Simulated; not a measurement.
PBE against r2SCAN: CoSi, strain tensor (xx, yy, zz, yz, xz, xy) = (−1.86, +0.12, −0.01, −0.13, −0.71, +0.88) %

Base system: CoSi (space group P2_13, No. 198; a = 4.4311 Å; non-magnetic). Axes: x, y, z lie along the cube axes.

(Cell as relaxed with PBE.)

Levels (PAW, earlier PAW set): PBE (420 eV, no SOC); r2SCAN (500 eV, spin-orbit coupling left out).

Each level relaxes its own structure.

| base | PBE | r2SCAN |
|---|---|---|
| volume per atom | 10.88 Å³ | 10.52 Å³ |
| lattice parameter a | 4.431 Å | 4.383 Å |
| band gap | zero | zero |

The change: the symmetric strain tensor [-0.0186 0.0088 -0.0071; 0.0088 0.0012 -0.0012; -0.0071 -0.0012 -0.0001], atoms relaxed at fixed cell.

```json
[
 {"quantity": "pressure (mean of the normal stresses, compression positive)", "PBE": "4.2 GPa", "r2SCAN": "4.8 GPa"},
 {"quantity": "energy relative to the base (free energy F)", "PBE": "+6.7 meV/atom", "r2SCAN": "+7.3 meV/atom"},
 {"quantity": "shortest interatomic distance", "PBE": "2.287 Å", "r2SCAN": "2.263 Å"},
 {"quantity": "band gap", "PBE": "zero", "r2SCAN": "zero"}
]
```

PBE's pressure lies 0.51 GPa below r2SCAN's; PBE's energy relative to the base lies 0.7 meV/atom below r2SCAN's; PBE's shortest interatomic distance lies 0.024 Å above r2SCAN's (1.0 %); the two agree on the band gap. Neither level is exact; r2SCAN is the comparison here, not a measurement.

Stability against distortions was not tested. Starting moments died away, wholly or in part, for the base; another magnetic solution may exist. The final runs are not spin-polarised. The zero or small gap of CoSi can change with the level of theory.
